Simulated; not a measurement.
Take W in the bcc (W type) structure (space group Im-3m, No. 229; a = 3.184 Å; relaxed with 0.1 eV smearing) as the base. Axes: x, y, z lie along the cube axes.

Computed with PBE (PAW; 420 eV plane waves; no spin-orbit coupling).

Before the change:

| Quantity | Value |
|---|---|
| Shortest interatomic distance | 2.757 Å |

Now apply this change: uniaxial strain ε_zz = −0.50 %, all other strain components held at zero, atoms relaxed at fixed cell.

### Question
Predict the new shortest interatomic distance, stress and energy relative to the base.

### Answer
The shortest interatomic distance shrinks by 0.0046 Å (2.757 Å → 2.753 Å); the stress (xx, yy, zz, yz, xz, xy; compression positive) amounts to (1.0, 1.0, 2.6, 0.0, 0.0, 0.0) GPa; the energy goes up by 0.6 meV/atom.

Whether these cells are dynamically stable was not tested. The final runs are not spin-polarised.
